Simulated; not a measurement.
Consider GaSb in the zinc blende structure (space group F-43m, No. 216).

```
GaSb
1.0
    0.00000     3.10671     3.10671
    3.10671     0.00000     3.10671
    3.10671     3.10671     0.00000
Ga Sb
1 1
Direct
  0.00000   0.00000   0.00000
  0.25000   0.25000   0.25000
```

Cartesian axes are those of the cell as printed.

Level of theory: PBE (plane waves to 420 eV, PAW, without spin-orbit coupling).

Strains are applied to the cell and any free atomic positions relax.

One change was made to it. Results:

```tsv
quantity	base	after
energy relative to the base (free energy F)	0 meV/atom	+5.5 meV/atom
shortest interatomic distance	2.690 Å	2.675 Å
```

Which change produced these results?
A. tensor shear ε_xy = +0.86 %
B. tensor shear ε_xy = +1.71 %
C. tensor shear ε_xy = +2.00 %
D. tensor shear ε_xy = +1.14 %

C, tensor shear ε_xy = +2.00 %. For comparison, the energy relative to the base in the other runs: tensor shear ε_xy = +0.86 % gives +1.0 meV/atom; tensor shear ε_xy = +1.71 % gives +4.0 meV/atom; tensor shear ε_xy = +1.14 % gives +1.8 meV/atom.

No phonon test of stability was made. All final runs are without spin polarisation.

The program is a quantum-chemistry and plane-wave code.
